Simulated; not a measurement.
Consider SiC in the wurtzite structure (space group P6_3mc, No. 186).

```yaml
crystal:
  lattice:
    - [3.07590, 0.00000, 0.00000]
    - [-1.53795, 2.66381, 0.00000]
    - [0.00000, 0.00000, 5.04769]
  atoms:
    - { symbol: Si, position: [0.66667, 0.33333, 0.00051] }
    - { symbol: Si, position: [0.33333, 0.66667, 0.50051] }
    - { symbol: C, position: [0.66667, 0.33333, 0.62469] }
    - { symbol: C, position: [0.33333, 0.66667, 0.12469] }
```

Cartesian axes are those of the cell as printed.

Method: PBEsol (PAW; 420 eV plane waves; scalar-relativistic without spin-orbit coupling).

One change was made to it. Results:

| quantity | base | after |
|---|---|---|
| space group | P6_3mc (No. 186) | P1 (No. 1) |
| hole mass (principal values) | – | 0.31, 1.4, 2.1 mₑ |
| electron mass (principal values) | 0.26, 0.43, 0.43 mₑ | 0.26, 0.41, 0.43 mₑ |
| largest internal atomic displacement | – | 0.014 Å |
| band gap | 2.12 eV | 1.89 eV |

Question: What was done to the base?
(A) strain tensor (xx, yy, zz, yz, xz, xy) = (+0.26, −1.81, +0.34, +0.62, +0.29, −0.74) %
(B) biaxial strain +0.85 %, plane normal [001]
(C) 2 GPa uniaxial compression along x

Answer: A, strain tensor (xx, yy, zz, yz, xz, xy) = (+0.26, −1.81, +0.34, +0.62, +0.29, −0.74) %. For comparison, the band gap in the other runs: biaxial strain +0.85 %, plane normal [001] gives 2.23 eV; 2 GPa uniaxial compression along x gives 2.08 eV.

Effective masses come from finite differences of ±0.01 Å⁻¹. Only the symmetry that the load breaks is released, and stability is untested.
